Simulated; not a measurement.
Start of a relaxation of hcp Co, ferromagnetic (0 0 1) on diamond (1 1 1) (film strained to the substrate, faces as cut; started ferromagnetic), prepared with a machine-learned potential:

```
CELL_PARAMETERS angstrom
      2.52547     0.00000    -0.00473
      1.26273     2.18712    -0.01659
      0.05169     0.35017    26.28830
ATOMIC_POSITIONS crystal
  C  0.33859 0.44268 0.02143
  C  0.33525 0.43965 0.07877
  C  0.66880 0.77120 0.09897
  C  0.66841 0.76528 0.15755
  C  0.00224 0.09670 0.17713
  C  0.00323 0.09032 0.23589
  C  0.33741 0.42145 0.25546
  C  0.34082 0.41439 0.31425
  C  0.67540 0.74552 0.33382
  C  0.68062 0.73875 0.39259
  C  0.01528 0.07012 0.41217
  C  0.02136 0.06373 0.47075
  C  0.35621 0.39520 0.49095
  C  0.36279 0.39058 0.54829
  Co 0.70075 0.72037 0.59287
  Co 0.07822 0.06847 0.67016
  Co 0.78024 0.73768 0.74650
  Co 0.11092 0.08348 0.82309
  Co 0.74066 0.75799 0.89944
  Co 0.00756 0.11218 0.97685
```
Starting moments (μB, in the order of the record's atoms C C C C C C C C C C C C C C Co Co Co Co Co Co): 0.0 0.0 0.0 0.0 0.0 0.0 0.0 0.0 0.0 0.0 0.0 0.0 0.0 0.0 1.7 1.7 1.7 1.7 1.7 1.7.

The numbers are results of PBE (plane waves to 420 eV, PAW), not measurements. Spin–orbit coupling is left out. Its k-point mesh 14×14×1, Fermi–Dirac width 0.05 eV.

Held fixed: cell quantities a, b, gamma; free forces relaxed under 0.04 eV/Å.

### Question
What does it relax into, and how much energy is released?

### Answer
The energy falls by 0.125 eV, and the end has space group C2.

```
CELL_PARAMETERS angstrom
      2.52547     0.00000    -0.00482
      1.26272     2.18706    -0.02370
      0.05090     0.26585    26.38323
ATOMIC_POSITIONS crystal
  C  0.36082 0.41717 0.02299
  C  0.36071 0.41706 0.07935
  C  0.69405 0.75032 0.09927
  C  0.69408 0.75013 0.15783
  C  0.02742 0.08338 0.17739
  C  0.02747 0.08317 0.23600
  C  0.36084 0.41642 0.25554
  C  0.36093 0.41620 0.31416
  C  0.69431 0.74945 0.33369
  C  0.69443 0.74923 0.39231
  C  0.02782 0.08248 0.41187
  C  0.02796 0.08228 0.47043
  C  0.36135 0.41553 0.49035
  C  0.36154 0.41541 0.54670
  Co 0.69486 0.74849 0.59061
  Co 0.02890 0.08227 0.67150
  Co 0.69581 0.74884 0.74593
  Co 0.02905 0.08360 0.82376
  Co 0.69521 0.75021 0.89818
  Co 0.02722 0.08410 0.97909
```
Starting moments (μB, in the order of the record's atoms C C C C C C C C C C C C C C Co Co Co Co Co Co): 0.0 0.0 0.0 0.0 0.0 0.0 0.0 0.0 0.0 0.0 0.0 0.0 0.0 0.0 1.7 1.7 1.7 1.7 1.7 1.7.
